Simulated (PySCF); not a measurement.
Antifluorite Na2S was calculated with PBE (GTH pseudopotentials, Gaussian basis; PySCF).

Cell (relaxed at this level):

```
Na2S
1.0
    0.00000     3.29659     3.29659
    3.29659     0.00000     3.29659
    3.29659     3.29659     0.00000
Na S
2 1
Cartesian
  1.64829   1.64829   1.64829
  4.94488   4.94488   4.94488
  0.00000   0.00000   0.00000
```

Question: What does this level give for the bulk modulus, cohesive energy and pressure derivative B′ of the bulk modulus?

Answer: 
* **bulk modulus**: 27.7 GPa ± 0.8
* **cohesive energy**: 2.80 eV/atom ± 0.04
* **pressure derivative B′ of the bulk modulus**: 4.3

Measured, for comparison: cohesive energy 2.98 ± 0.03 eV/atom (worked out here from tabulated enthalpies at 298 K, copied from a table, unchecked, brought to a static lattice with a Debye model, atoms in their spin–orbit ground levels; inputs from the CRC Handbook). Computed (rounded) less measured: cohesive energy not scored (unchecked).

A ± is a rough bar: the spread of an extrapolation, a floor set from checks against published values, or a statistical error.

The computed numbers hold no vibrational or temperature effects.

Computing time: about 10 core-hours (a rough figure).
